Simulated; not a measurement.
K2S: strain along the normal

K2S (antifluorite, Fm-3m, 34.624 Å³/atom at rest) under an equal strain ε in the (001) plane with the normal axis free, as in a coherent film. PBE in a plane-wave DFT program (PAW, default set), 420 eV, 8×8×8 Γ-centred mesh, Fermi-Dirac smearing 0.05 eV; ions are relaxed within the symmetry of each cell.

Here s stands for strain and y for normal strain.

| strain (%) | normal strain (%) |
|---|---|
| -3.00 | ? |
| -1.50 | 0.96 |
| -1.00 | 0.64 |
| -0.50 | 0.33 |
| 0.00 | 0.00 |
| 0.50 | -0.26 |
| 1.00 | -0.57 |
| 1.50 | -0.86 |

Fit y of the 7 rows that show it with a straight line. Means: s 0, y 0.034. About the means, the sum of products is -4.2350 and the sum of squares of s is 7.0000; the slope is their ratio. Least squares gives y = 0.034 - 0.6050·s. Residuals (row less fit): 0.018, 0.001, -0.007, -0.034, 0.008, 0.001, 0.013; standard error 0.019 (degrees of freedom: 5). The slope, -0.60 ± 0.01, is the elastic response of the normal axis, −2C12/C11 for this plane.

Q: What does the fit predict for y at s = -3.00, and how far is the calculated value from it?

A: y = 0.034 - 0.6050 × (-3.0) = 1.849%. The calculation gives 1.95%, 0.101% above the prediction (3.6 % of the range of y in the table). The row lies outside the fitted rows, so this is an extrapolation. From the scatter of the fitted rows alone, a prediction at this place has a standard error of 0.030%, so the miss is 3.4 times that.

One order more, fitted to all 13 runs of the series, follows each within 0.02, so the miss is the next term of a smooth law. Rows are the converged runs of the series near zero and its far end; series whose fitted rows scatter by over a few per cent of the range, as at a crossing or softening among them, aren't shown in this form. Most that stay on the fit to the last digits aren't either.
